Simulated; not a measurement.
Adsorption energy and surface dipole of H2 on the 1x1 (01-12) surface of corundum (cut with top plane 2 O), one in a 1x1 cell, started at the site 'top O', worked from the runs' numbers; total energies count from the potentials' own zero.

Host crystal: corundum, with a band gap (PBE, scalar-relativistic without spin-orbit coupling).

These are PBE with D3(BJ) dispersion (plane waves to 420 eV, PAW) values and carry that method's errors.

Set-up: 32 atoms, 9.1 Å thick at the start under the adsorbate (thin: gaps and levels are the slab's own); mesh 4x4x1; 0.01 eV smearing; dipole correction on; 14 atoms held, the rest relaxed; no symmetry held; no spin, no spin-orbit, no U. During relaxation the molecule leaves the O site, moving 2.4 Å sideways, and ends intact (H–H 0.77 Å) over a surface Al atom (H–Al 2.20 Å); the values below belong to that site. In D3-corrected PBE it is, or lies within 0.03 eV of, the lowest of the starts that converged.

```tsv
quantity	value
slab with the adsorbate	-16741.320 eV
clean slab, same cell and mesh	-16709.339 eV
reference, H2(g)	-31.747 eV
area of the cell	24.92 Å²
change of the step from the bottom to the top vacuum level	-0.554 eV
```

Question: What is the adsorption energy against this reference?

Answer: E(slab + adsorbate) − E(slab) − E(reference) = -0.23 eV, so in this state the adsorbate is more stable than in the reference, at a coverage of 4.01 a nm².

Question: What dipole does adsorption add to the slab along the outward normal (Helmholtz relation, ε₀ = 0.005526 e/(V·Å))?

Answer: p = −ε₀·A·ΔV = 0.076 e·Å = 0.37 D; its positive end points to the vacuum, which lowers the vacuum level.
